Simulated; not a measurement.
# Evanescent states of FeS2 (Pa-3, 12 atoms a cell, 13.1 Å³ an atom) along the normal of (001)

Calculation: r2SCAN (plane waves, PAW).

The gap is the functional's own. No spin-orbit coupling. Mid-gap values are those at the computed energy nearest the middle.

Energies count from the valence-band top; κ is the least over a 6×6 mesh across the current.

| E (eV) | κ (1/Å) | where |
|---|---|---|
| 0.04 | 0.095 | Γ |
| 0.10 | 0.171 | Γ |
| 0.17 | 0.216 | Γ |
| 0.24 | [?] | Γ |
| 0.32 | [?] | Γ |
| 0.39 | [?] | Γ |
| 0.46 | [?] | Γ |
| 0.53 | [?] | Γ |
| 0.59 | [?] | Γ |
| 0.67 | [?] | Γ |
| 0.73 | [?] | Γ |
| 0.81 | 0.128 | Γ |
| 0.88 | 0.098 | Γ |
| 0.94 | 0.045 | Γ |

Question: Some entries are withheld; supply them.

Answer: 
- 0.24, κ (1/Å): 0.230
- 0.32, κ (1/Å): 0.224
- 0.39, κ (1/Å): 0.217
- 0.46, κ (1/Å): 0.208
- 0.53, κ (1/Å): 0.197
- 0.59, κ (1/Å): 0.184
- 0.67, κ (1/Å): 0.169
- 0.73, κ (1/Å): 0.151
